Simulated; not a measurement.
Worked example: self-consistent single point of a (100) slab of MgB2 (cut from a parent of space group no. 191; 6 atoms in the cell) in the unnamed code.

Computed with PBE (plane waves, PAW; the unnamed code).

The change in words: lattice scaled in the plane by 0.97; basis.ecutwfc: 420 eV → 250 eV. Reference geometry:
```yaml
crystal:
  lattice:
    - [3.06276, 0.00000, 0.00000]
    - [0.00000, 3.52087, 0.00000]
    - [0.00000, 0.00000, 20.42070]
  atoms:
    - { symbol: Mg, position: [0.57417, 0.00417, 0.48207] }
    - { symbol: Mg, position: [0.08161, 0.01086, 0.60942] }
    - { symbol: B, position: [0.09951, 0.47133, 0.43511] }
    - { symbol: B, position: [0.61001, 0.51040, 0.38946] }
    - { symbol: B, position: [0.55842, 0.49268, 0.56416] }
    - { symbol: B, position: [0.07629, 0.51056, 0.51978] }
```

Reference input (self-consistent single point, DFT, PBE, plane waves, default PAW files): basis.ecutwfc = 420 eV; kpoints.mp_grid.grid = 7 6 1; hamiltonian.xc = pbe; hamiltonian.pseudopotentials = {kind: paw} (the program's default PAW files); scf.occupations.method = cold; scf.occupations.width = 0.1 eV. This run's input differs from it in these lines:

Unnamed-code input:
```diff
@@ -3,4 +3,4 @@
   lattice:
-    - [3.062760, 0.000000, 0.000000]
-    - [0.000000, 3.520870, 0.000000]
+    - [2.970877, 0.000000, 0.000000]
+    - [0.000000, 3.415244, 0.000000]
     - [0.000000, 0.000000, 20.420700]
@@ -14,3 +14,3 @@
 basis:
-  ecutwfc: 420.0
+  ecutwfc: 250.0
 kpoints:
```

The program printed (abridged):

```
SCF iter   1: F=—  HF=-4466.650824 eV  |F-HF|=—  |Δ(HF+E_count)|=         —  Δρ=6.91e-3  dr2=2.91e-1  ethr=1.77e-3  ⟨swp⟩=8.2  Hψ=2840  notcnv=0
all-band conjugate gradients solve this SCF's bands
preconditioner: auto → LDOS
SCF iter   2: F=—  HF=-4466.637165 eV  |F-HF|=—  |Δ(HF+E_count)|=   1.37e-2  S|Δr|=    0.00e0  Δρ=2.14e-3  dr2=1.23e-2  ethr=9.09e-4  ⟨swp⟩=3.1  Hψ=1005  notcnv=0  defer=25
   [... lines left out ...]
SCF iter   7: F=—  HF=-4466.637516 eV  |F-HF|=—  |Δ(HF+E_count)|=   2.85e-4  S|Δr|=    0.00e0  Δρ=1.90e-5  dr2=2.97e-6  ethr=4.67e-8  ⟨swp⟩=2.1  Hψ=673  notcnv=0  defer=25
SCF iter   8: F=—  HF=-4466.637516 eV  |F-HF|=—  |Δ(HF+E_count)|=  4.96e-10  S|Δr|=    0.00e0  Δρ=4.81e-6  dr2=2.15e-7  ethr=9.27e-9  ⟨swp⟩=2.1  Hψ=562  notcnv=0  defer=25
SCF iter   9: F=-4466.637517 eV  HF=-4466.637517 eV  |F-HF|=1.73e-8  |Δ(HF+E_count)|=   6.45e-8  S|Δr|=    0.00e0  Δρ=1.33e-6  dr2=1.01e-8  ethr=3.13e-10  ⟨swp⟩=11.9  Hψ=2273  notcnv=0
SCF 1 converged in 9 iterations: F = -4466.637517 eV  dr2 = 1.01e-8
Stability not checked (fill_not_monotonic)
Free energy (F): -4466.637517 eV
Internal energy: -4466.638588 eV  (E = F + TS)
E sigma→0 (E₀):  -4466.637874 eV
Entropy (-TS):   0.001072 eV (0.179 meV/atom)
Fermi energy:    0.015428 eV
--- Forces (eV/Å), atoms counted from 1 ---
  atom   1  Mg     0.24866515    -0.31555925    -0.97855010
  atom   2  Mg    -0.22700376    -0.17652404     0.11812932
  atom   3  B     -0.09401458     1.04729301    -3.31739908
  atom   4  B     -0.38575370    -0.58108904     3.70648458
  atom   5  B      0.96887709     0.55433126    -0.39480421
  atom   6  B     -0.51077451    -0.52841408     0.86614496
--- Stress (GPa, compression-positive) ---
        1.896170      -0.079445       1.130443
       -0.079445       2.358651       0.119967
        1.130443       0.119967      -2.722068
  P = ⅓ Tr σ = 0.5109 GPa (5.109 kbar)
  The stress holds the Pulay correction. Without it, at fixed plane waves, as pw.x and ABINIT print it: P = -3.5173 GPa
```

The run converged in 9 iterations. Against the reference run the free energy goes up by 170 meV/atom and the largest force goes from 4.300 to 3.772 eV/Å. Both differences mix the in-plane compression with the basis-set error of the lower cutoff, so the energy difference is no strain energy; separating the two takes runs at equal cutoff. The stress is averaged over the whole cell, vacuum included.

The starting cell comes from a database of computed structures (which also holds hypothetical and non-ambient phases and stackings), without a prior relaxation at this level. The slab is cut from that crystal, and its faces are unrelaxed. Its atoms were displaced at random. For this run, on top of that: lattice scaled in the plane by 0.97. Spin polarisation is off, though cut faces can carry moments; the slab shows no gap. The two faces of this cut differ, and no dipole correction was used. Forces in this geometry exceed 1 eV/Å. The cutoff lies below the one recommended for these files.
